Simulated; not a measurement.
Take Mg2Sn in the cubic Laves (MgCu2 type) structure (space group Fd-3m, No. 227; a = 8.238 Å) as the base. This is a hypothetical form: real Mg2Sn has the antifluorite structure and is a narrow-gap semiconductor.

Computed with PBEsol, no spin-orbit coupling.

For the base:

The lattice parameter a comes out as 15.568 bohr and the band gap is zero.

One thing is altered: a hydrostatic pressure of 10 GPa.

Question: Predict the new lattice parameter a.

Answer: The lattice parameter a shrinks by 0.855 bohr to 14.713 bohr.

Question: What happens to the band gap?

Answer: The band gap remains zero.

Load acts through the strain it causes; cell and atoms are relaxed under it. No phonon test of stability was made. Competing high-pressure phases were not computed.
